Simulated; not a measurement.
**Hypothetical rock salt PdGe: response to strain**

Consider PdGe in the rock salt structure (space group Fm-3m, No. 225; a hypothetical phase, not in the database extracts checked).

```yaml
crystal:
  lattice:
    - [0.00000, 2.58303, 2.58303]
    - [2.58303, 0.00000, 2.58303]
    - [2.58303, 2.58303, 0.00000]
  atoms:
    - { symbol: Ge, position: [0.00000, 0.00000, 0.00000] }
    - { symbol: Pd, position: [0.50000, 0.50000, 0.50000] }
```

Cartesian axes are those of the cell as printed.

Strains are applied to the cell and any free atomic positions relax; under biaxial strain the out-of-plane vector relaxes too; under stress the whole cell relaxes.

All numbers come from an electronic-structure code, r2SCAN, PAW, cutoff 500 eV, without spin-orbit coupling.

Notes on the quantities. energy relative to the base: free energy F; pressure: mean of the normal stresses, compression positive.

| case | volume per atom | energy relative to the base | pressure | space group |
|---|---|---|---|---|
| base | 17.23 Å³ | 0 meV/atom | 0.0 GPa | Fm-3m (No. 225) |
| biaxial strain +2.34 %, plane normal [001], relaxed out of plane | 17.65 Å³ | +8.8 meV/atom | -2.2 GPa | I4/mmm (No. 139) |
| biaxial strain −1.71 %, plane normal [110], relaxed out of plane | 17.17 Å³ | +1.0 meV/atom | 0.5 GPa | Immm (No. 71) |
| biaxial strain −0.49 %, plane normal [111], relaxed out of plane | 17.28 Å³ | -0.3 meV/atom | -0.3 GPa | R-3m (No. 166) |
| isotropic strain −1.89 % | 16.28 Å³ | +22 meV/atom | 7.9 GPa | Fm-3m (No. 225) |
| uniaxial strain ε_xx = +3.46 % | 17.83 Å³ | +9.5 meV/atom | -3.5 GPa | I4/mmm (No. 139) |
| uniaxial strain ε_xx = +4.61 % | 18.03 Å³ | +16 meV/atom | -4.4 GPa | I4/mmm (No. 139) |
| uniaxial strain ε_zz = −0.40 % | 17.17 Å³ | +0.1 meV/atom | 0.5 GPa | I4/mmm (No. 139) |
| uniaxial stress, 5 GPa tension along z | 17.66 Å³ | +16 meV/atom | – | I4/mmm (No. 139) |
| tensor shear ε_yz = +0.73 % | 17.23 Å³ | -0.2 meV/atom | 0.0 GPa | Immm (No. 71) |

Without a gap, meshes like the base's 16×16×16 leave anisotropic stresses uncertain by several tenths of a GPa, and small strain energies with them. The sheared cell and the one strained in the (111) plane come out slightly below the base, so the cubic structure may be unstable to shear and held only by its symmetry, though differences this small could also come from the mesh. Beyond what the load breaks, stability against distortions was not tested. The final runs are not spin-polarised.
